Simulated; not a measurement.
Output of an unnamed-code run (abridged):

```
WARN dft: RAYON_NUM_THREADS=1 ignored (pool sized by the plan → 1); use --threads N
Pseudopotentials: kind: paw
Pseudopotential: Cs, paw, valence charge 9
Pseudopotential: Au, paw, valence charge 19
Crystal: 2 atoms, lattice volume = 79.744 Å³
Basis set: ecut = 420 eV, 1551 PW (Γ)
Bands: 18, of which v1, the nominal top of the filled ones, is band 14 counted from 1 (13 counted from 0)
Symmetry: 8 space group operations
Space group: P4mm (ITA 99), of the structure as read, at distance tolerance 4.3e-5 Å
k-points: 40 of 216 (time reversal used)
PAW frozen core: Cs, regenerated for the run's functional, and the local potential with it
PAW frozen core: Au, regenerated for the run's functional, and the local potential with it
Initial density: superposition of atomic densities (neutral atoms: chi_scale 0, normalization atom), corrected by the library's trained network
Initial wavefunctions: pseudopotential atomic-orbital guess
Eigensolver: davidson
Functional: x = slater, c = lda
SCF iter   1: F=—  HF=-18370.073082 eV  |F-HF|=—  |Δ(HF+E_count)|=         —  Δρ=3.61e-3  dr2=1.06e-2  ethr=1.77e-3  ⟨swp⟩=6.3  Hψ=3762  notcnv=0
all-band conjugate gradients solve this SCF's bands
preconditioner: auto → Resta (q_TF=auto, 2.292 Å⁻¹)
SCF iter   2: F=—  HF=-18370.071452 eV  |F-HF|=—  |Δ(HF+E_count)|=   1.63e-3  Δρ=1.82e-3  dr2=1.90e-3  ethr=3.79e-5  ⟨swp⟩=2.1  Hψ=1445  notcnv=0
SCF iter   3: F=—  HF=-18370.070986 eV  |F-HF|=—  |Δ(HF+E_count)|=   4.66e-4  Δρ=4.65e-4  dr2=2.03e-4  ethr=6.78e-6  ⟨swp⟩=2.1  Hψ=1282  notcnv=0
SCF iter   4: F=—  HF=-18370.070976 eV  |F-HF|=—  |Δ(HF+E_count)|=   1.00e-5  Δρ=1.26e-4  dr2=1.34e-5  ethr=7.25e-7  ⟨swp⟩=2.1  Hψ=942  notcnv=0
SCF iter   5: F=—  HF=-18370.070980 eV  |F-HF|=—  |Δ(HF+E_count)|=   3.62e-6  Δρ=2.56e-5  dr2=6.83e-7  ethr=4.79e-8  ⟨swp⟩=2.4  Hψ=1133  notcnv=0
SCF iter   6: F=-18370.070980 eV  HF=-18370.070980 eV  |F-HF|=7.72e-9  |Δ(HF+E_count)|=   3.07e-8  Δρ=5.68e-6  dr2=2.75e-8  ethr=3.57e-10  ⟨swp⟩=6.0  Hψ=3351  notcnv=0
SCF 1 converged in 6 iterations: F = -18370.070980 eV  dr2 = 2.75e-8
SCF converged after 6 iterations
Free energy (F): -18370.070980 eV
Harris-Foulkes:  -18370.070980 eV  (|F-HF|=7.72e-9)
Internal energy: -18370.070980 eV  (E = F + TS)
E sigma→0 (E₀):  -18370.070980 eV
Fermi energy:    6.763627 eV
--- Per-component energies (eV) ---
  E_band       = -474.511123
  E_kinetic    = 750.334730
  E_local      = -3359.688383  (includes V_loc(G=0)·N_el)
  E_nonlocal   = 113.359046
  E_hartree    = 1407.610360
  E_xc         = -398.716375
  E_vxc        = -400.568327  (∫ρ·V_xc dr)
  E_paw        = -14327.430997  (= ΣΔE_a)
  E_vpaw       = -393.161863  (= ΣTr[D̂ρ^β])
  E_aug_tail   = 0.001301  (compensation charges beyond the density's cutoff)
  E_ewald      = -2556.333937
  E_core_change = 0.793274  (= ΣΔE_core)
  E_smearing   = -0.000000  (= −TS)
  E_closure    = 0.000000  (closes the sum)
  Σ components = -18370.070980   (vs F -18370.070980, Δ=0.00e0)
--- Forces (eV/Å), atoms counted from 1 ---
  atom   1  Cs    -0.00000000     0.00000000    -0.02468273
  atom   2  Au     0.00000000     0.00000000     0.02465475
  max |Σ_I F_I| component: 2.80e-5 eV/Å
--- Stress (GPa, compression-positive) ---
       -2.387004       0.000000      -0.000000
        0.000000      -2.387004       0.000000
       -0.000000       0.000000      -2.388585
  P = ⅓ Tr σ = -2.3875 GPa (-23.875 kbar)
  The stress holds the Pulay correction. Without it, at fixed plane waves, as pw.x and ABINIT print it: P = -2.3932 GPa
--- Band table (eV; the first three rows and the last of 40) ---
  k-point 0: bands = ["-97.2806", "-48.6033", "-48.6033", "-48.6031", "-15.0510", "-1.5564", "-1.5561", "-1.5561", "3.3372", "3.9651", "3.9666", "4.3540", "4.3550", "4.3550", "10.3302", "10.3387", "12.6844", "12.6844"]
  k-point 1: bands = ["-97.2806", "-48.6033", "-48.6033", "-48.6032", "-15.0390", "-1.7811", "-1.5444", "-1.5444", "3.7061", "3.9880", "4.0713", "4.3571", "4.3571", "4.3613", "9.9893", "10.3382", "11.9918", "11.9918"]
  k-point 2: bands = ["-97.2806", "-48.6034", "-48.6033", "-48.6033", "-15.0148", "-2.1727", "-1.5207", "-1.5207", "4.0348", "4.2216", "4.3639", "4.3639", "4.3761", "4.6552", "8.3740", "10.3369", "11.1352", "11.1352"]
  k-point 39: bands = ["-97.2806", "-48.6037", "-48.6037", "-48.6035", "-14.9153", "-2.0589", "-2.0589", "-2.0588", "4.3644", "4.3645", "4.3645", "4.5772", "4.5775", "6.3066", "7.9554", "7.9554", "7.9583", "15.0446"]
```

The structure:

```
CELL_PARAMETERS angstrom
      4.30426     0.00000     0.00000
      0.00000     4.30426     0.00000
      0.00000     0.00000     4.30426
ATOMIC_POSITIONS crystal
  Cs 0.00000 0.00000 0.01162
  Au 0.50000 0.50000 0.50000
```

Q: Reconstruct the input of this run.

A: Other spellings and defaults could give the same log, and not every line can be read from it. The input that was run (DFT, LDA (PW92), plane waves, default PAW files made with PBE):

Unnamed-code input:
```yaml
crystal:
  lattice:
    - [4.30426400, 0.00000000, 0.00000000]
    - [0.00000000, 4.30426400, 0.00000000]
    - [0.00000000, 0.00000000, 4.30426400]
  atoms:
    - { symbol: Cs, position: [0.00000000, 0.00000000, 0.01161600] }
    - { symbol: Au, position: [0.50000000, 0.50000000, 0.50000000] }
basis:
  ecutwfc: 420.0
kpoints:
  mp_grid: { grid: [6, 6, 6] }
hamiltonian:
  xc: lda
  pseudopotentials: { kind: paw }
scf:
  occupations: { method: fermi_dirac, width: 0.02 }
output:
  forces: true
  eigenvalues: true
  stress: true
```

The starting cell comes from a database of computed structures (which also holds hypothetical and non-ambient phases and stackings), without a prior relaxation at this level. Its lattice was rescaled by up to half a per cent. One atom was moved a little off its site on purpose. Spin-orbit coupling is off. The unnamed code's pressure includes its estimate of the finite-basis (Pulay) stress.

The unnamed code is an electronic-structure program.
